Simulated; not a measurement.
**GaN, response to strain**

Base system: GaN in the wurtzite structure (space group P6_3mc, No. 186).

```
CELL_PARAMETERS angstrom
      3.21861     0.00000     0.00000
     -1.60931     2.78740     0.00000
      0.00000     0.00000     5.24355
ATOMIC_POSITIONS crystal
  Ga 0.66667 0.33333 0.00096
  Ga 0.33333 0.66667 0.50096
  N  0.66667 0.33333 0.62424
  N  0.33333 0.66667 0.12424
```

Cartesian axes are those of the cell as printed.

Strains are applied to the cell and any free atomic positions relax; under biaxial strain the out-of-plane vector relaxes too; under stress the whole cell relaxes.

Calculations: PBE, PAW, 420 eV (spin-orbit coupling left out), earlier PAW set.

Notes on the quantities. energy relative to the base: free energy F; pressure: mean of the normal stresses, compression positive.

```csv
change,band gap,energy relative to the base,volume per atom,pressure
base,1.71 eV,0 meV/atom,11.76 Å³,0.00 GPa
"biaxial strain +0.82 %, plane normal [001], relaxed out of plane",1.63 eV,–,11.91 Å³,-2.11 GPa
isotropic strain +0.86 %,1.54 eV,+4.1 meV/atom,12.07 Å³,-4.17 GPa
isotropic strain +3.74 %,0.99 eV,+70 meV/atom,13.13 Å³,-14.80 GPa
isotropic strain +4.11 %,0.92 eV,+83 meV/atom,13.27 Å³,-15.84 GPa
"uniaxial stress, 1 GPa compression along x",1.70 eV,+0.1 meV/atom,11.74 Å³,–
```

Stability under load was not tested beyond the relaxation.
